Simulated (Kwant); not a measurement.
Ge/Si0.2Ge0.8 stack with 1 barrier

System: Ge/Si0.2Ge0.8 stack with 1 barrier. One parabolic valley. Leads of mass 0.12 mₑ with the band edge at 0; grid 0.1 nm; bias swept from 0.0048 to 0.24 V, dropping linearly over the stack. Emitter Fermi level 0.023 eV, 300 K, equal in the collector.

```tsv
layer	thickness (nm)	band offset (eV)	mass (mₑ)
1	1.3	0.12	0.14
```

The device is made up for the run: typed textbook-type constants, with dimensions and the other settings drawn at random.

Model: one-band effective-mass tight-binding model in one dimension, coherent, no space charge, current by the Tsu-Esaki formula (Kwant).

| bias (V) | J (A/cm²) |
|---|---|
| 0.004800 | 143000 |
| 0.01291 | 365000 |
| 0.02102 | 555000 |
| 0.02913 | 713000 |
| 0.03724 | 839000 |
| 0.04535 | 940000 |
| 0.05346 | 1020000 |
| 0.06157 | 1080000 |
| 0.06968 | 1120000 |
| 0.07779 | 1160000 |
| 0.08590 | 1190000 |
| 0.09401 | 1210000 |
| 0.1021 | 1220000 |
| 0.1102 | 1230000 |
| 0.1183 | 1240000 |
| 0.1265 | 1250000 |
| 0.1346 | 1250000 |
| 0.1427 | 1250000 |
| 0.1508 | 1260000 |
| 0.1589 | 1260000 |
| 0.1670 | 1260000 |
| 0.1751 | 1260000 |
| 0.1832 | 1260000 |
| 0.1913 | 1260000 |
| 0.1994 | 1260000 |
| 0.2076 | 1260000 |
| 0.2157 | 1260000 |
| 0.2238 | 1260000 |
| 0.2319 | 1260000 |
| 0.2400 | 1260000 |
